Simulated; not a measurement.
# What strain tensor (xx, yy, zz, yz, xz, xy) = (+0.98, −0.47, −0.47, +0.99, −0.60, −0.27) % does to AlNi

Base system: AlNi in the CsCl type structure (space group Pm-3m, No. 221; a = 2.8931 Å; not spin-polarised; relaxed with 0.1 eV smearing). Axes: x, y, z lie along the cube axes.

Modification: strain tensor (xx, yy, zz, yz, xz, xy) = (+0.98, −0.47, −0.47, +0.99, −0.60, −0.27) %, atoms relaxed at fixed cell.

Computed with plane-wave PAW DFT at the PBE level (unnamed code 420 eV), no spin-orbit coupling, earlier PAW set. k-mesh 20×20×20 (Γ-centred); smearing 0.1 eV (Fermi–Dirac).

- Space group = P-1 (No. 2) (base Pm-3m (No. 221))
- Energy relative to the base (free energy F) = +2.8 meV/atom
- Pressure (mean of the normal stresses, compression positive) = 0.1 GPa (base 0.0 GPa)
- Band gap = zero (base zero)
- Stress (xx, yy, zz, yz, xz, xy; compression positive) = (-0.6, 0.4, 0.4, -2.3, 1.4, 0.5) GPa

Final structure:

```xyz
2
Lattice="2.9215 -0.0078 -0.0174 -0.0078 2.8795 0.0285 -0.0174 0.0285 2.8795" Properties=species:S:1:pos:R:3 pbc="T T T"
Al     0.0000     0.0000     0.0000
Ni     1.4482     1.4501     1.4453
```

Whether these cells are dynamically stable was not tested. Seeded moments were not kept for the base. The final runs are not spin-polarised.
